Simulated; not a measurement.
Surface energy of the (10-10) surface of hcp Os in its 1x1 cell, outermost plane spacing 0.80 Å in the ideal cut, worked from total energies, which count from the potentials' own zero.

These are PBE (plane waves to 420 eV, PAW) values and carry that method's errors.

Slab: 10 atoms, 10.3 Å thick at the start (thin: gaps and levels are the slab's own); k 14x9x1, smearing 0.1 eV, dipole-corrected; all atoms relaxed; start symmetry kept, larger cells not searched; no spin, no spin-orbit, no U.

```
quantity                                               value
-------------------------------------------  ---------------
slab, Os10                                   -113840.3519 eV
bulk cell, Os2, on the slab's in-plane mesh   -22769.0941 eV
area of one face                                   11.971 Å²
```

Task: What surface energy follows, as the mean over the slab's two faces?

Result: the slab holds N = 5 bulk cells, so E(slab) − N·E(bulk) = 5.119 eV. Divided by 2A = 23.94 Å² this is 213.8 meV/Å², and with 1 eV/Å² = 16.02 J/m², γ = 3.43 J/m².
